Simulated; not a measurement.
Worked example: self-consistent single point of SnO2 (Cmm2, 6 atoms in the cell) in the unnamed code.

Method of the run: PBE (plane waves, PAW; the unnamed code).

```yaml
crystal:
  lattice:
    - [4.72578, 0.00000, 0.00000]
    - [0.00000, 4.72578, 0.00000]
    - [0.00000, 0.00000, 3.18043]
  atoms:
    - { symbol: Sn, position: [0.00000, 0.00000, 0.01572] }
    - { symbol: Sn, position: [0.50000, 0.50000, 0.50000] }
    - { symbol: O, position: [0.30700, 0.30700, 0.00000] }
    - { symbol: O, position: [0.80700, 0.19300, 0.50000] }
    - { symbol: O, position: [0.19300, 0.80700, 0.50000] }
    - { symbol: O, position: [0.69300, 0.69300, 0.00000] }
```

Reference input (self-consistent single point, DFT, PBE, plane waves, default PAW files): basis.ecutwfc = 420 eV; kpoints.mp_grid.grid = 5 5 8; hamiltonian.xc = pbe; hamiltonian.pseudopotentials = {kind: paw} (the program's default PAW files); scf.occupations.method = fermi_dirac; scf.occupations.width = 0.01 eV. This run's input differs from it in these lines:

Unnamed-code input:
```diff
@@ -16,3 +16,4 @@
   mp_grid:
-    grid: [5, 5, 8]
+    grid: [7, 7, 10]
+    shift: [0.5, 0.5, 0.5]
 hamiltonian:
```

The program printed (abridged):

```
SCF iter   1: F=—  HF=-14317.773473 eV  |F-HF|=—  |Δ(HF+E_count)|=         —  Δρ=1.11e-3  dr2=2.61e-4  ethr=1.77e-3  ⟨swp⟩=6.3  Hψ=11375  notcnv=0
all-band conjugate gradients solve this SCF's bands
preconditioner: auto → Resta (q_TF=auto, 2.590 Å⁻¹)
SCF iter   2: F=—  HF=-14317.775159 eV  |F-HF|=—  |Δ(HF+E_count)|=   1.69e-3  Δρ=5.97e-4  dr2=7.75e-5  ethr=5.01e-7  ⟨swp⟩=2.9  Hψ=6176  notcnv=0  defer=121
SCF iter   3: F=—  HF=-14317.775420 eV  |F-HF|=—  |Δ(HF+E_count)|=   2.61e-4  Δρ=1.84e-4  dr2=1.82e-5  ethr=1.49e-7  ⟨swp⟩=2.7  Hψ=4455  notcnv=0  defer=121
SCF iter   4: F=—  HF=-14317.775427 eV  |F-HF|=—  |Δ(HF+E_count)|=   6.36e-6  Δρ=4.95e-5  dr2=7.98e-7  ethr=3.51e-8  ⟨swp⟩=2.0  Hψ=3425  notcnv=0  defer=121
SCF iter   5: F=—  HF=-14317.775428 eV  |F-HF|=—  |Δ(HF+E_count)|=   9.04e-7  Δρ=1.95e-5  dr2=1.35e-7  ethr=1.53e-9  ⟨swp⟩=2.0  Hψ=4244  notcnv=0  defer=121
SCF iter   6: F=-14317.775428 eV  HF=-14317.775428 eV  |F-HF|=7.72e-9  |Δ(HF+E_count)|=   3.28e-7  Δρ=4.63e-6  dr2=9.62e-9  ethr=1.92e-10  ⟨swp⟩=8.8  Hψ=10894  notcnv=0
SCF 1 converged in 6 iterations: F = -14317.775428 eV  dr2 = 9.62e-9
Free energy (F): -14317.775428 eV
Internal energy: -14317.775428 eV  (E = F + TS)
E sigma→0 (E₀):  -14317.775428 eV
Fermi energy:    10.498989 eV
--- Forces (eV/Å), atoms counted from 1 ---
  atom   1  Sn     0.00000000     0.00000000    -1.12606489
  atom   2  Sn    -0.00000000    -0.00000000     0.01140174
  atom   3  O     -0.20619352    -0.20619352     0.01126494
  atom   4  O     -0.24753248     0.24753248     0.54606654
  atom   5  O      0.24753248    -0.24753248     0.54606654
  atom   6  O      0.20619352     0.20619352     0.01126494
--- Stress (GPa, compression-positive) ---
       11.792422      -0.213767      -0.000000
       -0.213767      11.792422       0.000000
       -0.000000      -0.000000      15.199063
  P = ⅓ Tr σ = 12.9280 GPa (129.280 kbar)
  The stress holds the Pulay correction. Without it, at fixed plane waves, as pw.x and ABINIT print it: P = 12.0802 GPa
```

The run converged in 6 iterations. Against the reference run the free energy is nearly the same (within 1 meV/atom), the pressure stays at 12.93 GPa, the largest force stays at 1.126 eV/Å and the gap on the mesh goes from 1.361 to 1.873 eV.

The starting cell has typed, rounded lattice constants, without a prior relaxation at this level. Its lattice was rescaled by up to half a per cent. One atom was moved a little off its site on purpose. Forces in this geometry exceed 1 eV/Å. The unnamed code's pressure includes its estimate of the finite-basis (Pulay) stress. Without the estimate this run gives 12.08 GPa. Another mesh or the band path of this cell gives a smaller gap, so this value is not converged in the mesh.
